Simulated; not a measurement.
# By hand: energy of one form of Ba2YHO3 over another

Subject: the energy of one form of Ba2YHO3 over another. The value is E(A) − E(B), in meV per atom.

A: Ba2YHO3 (Immm), 7 atoms in the cell; this is a structure built by hand that this text hasn't matched to a measured one.
```yaml
crystal:
  lattice:
    - [0.00000, -4.40282, 0.00000]
    - [4.20331, 0.00000, 0.00000]
    - [-2.10165, 2.20141, 6.89250]
  atoms:
    - { symbol: Y, position: [0.00000, 0.00000, 0.00000] }
    - { symbol: O, position: [0.50000, 0.00000, 0.00000] }
    - { symbol: H, position: [0.00000, 0.50000, 0.00000] }
    - { symbol: O, position: [0.16412, 0.16412, 0.32823] }
    - { symbol: O, position: [0.83588, 0.83588, 0.67177] }
    - { symbol: Ba, position: [0.34770, 0.34770, 0.69540] }
    - { symbol: Ba, position: [0.65230, 0.65230, 0.30460] }
```

B: Ba2YHO3 (I4mm), 7 atoms in the cell; this is a structure built by hand that this text hasn't matched to a measured one.
```xyz
7
Lattice="0.0000 -4.4130 0.0000 4.4130 0.0000 0.0000 -2.2065 2.2065 6.7995" Properties=species:S:1:pos:R:3 pbc="T T T"
Y      0.0000     0.0000     0.1588
O      0.0000    -2.2065    -0.1056
O      2.2065     0.0000    -0.1056
O      0.0000     0.0000     2.3461
H      2.2065    -2.2065     4.4976
Ba     0.0000     0.0000     4.9425
Ba     2.2065    -2.2065     1.8653
```

Method: PAW, neutral cells at 0 K with nuclei at rest, on structures from PBE. The program runs with its PAW set soft_1. Other levels take these structures. The lattices are those relaxed with PBE, so at other levels the solids can be strained, which adds to the spread. A dispersion term (D3(BJ), or D4 for r2SCAN) was computed beside these levels and is taken off wherever the name lacks it. Space groups of crystals are read within 0.01 Å. The runs are scalar-relativistic, without spin-orbit coupling. No phonons were computed, so the higher form may be unstable once its symmetry is let go.

Total energies of the cells in eV, at zero smearing width. They compare only within one column; the weights balance every element.

| cell | atoms | weight | r2SCAN | r2SCAN+D4 |
|---|---|---|---|---|
| A: Ba2YHO3 (Immm) | 7 | +1 | -17521.37476 | -17521.84197 |
| B: Ba2YHO3 (I4mm) | 7 | −1 | -17521.84348 | -17522.29599 |

r2SCAN: (-17521.37476) − (-17521.84348) = 0.469 eV; dividing by 7 atoms gives 67 meV/atom.

r2SCAN+D4: (-17521.84197) − (-17522.29599) = 0.454 eV; dividing by 7 atoms gives 65 meV/atom.

What follows from the r2SCAN value: Against the thermal energy at 300 K, k_BT = 25.9 meV, the difference of 67.0 meV per atom is 2.6 k_BT. To turn the order at 1000 K, where k_BT = 86.2 meV, the higher one would need 0.78 k_B per atom more entropy.
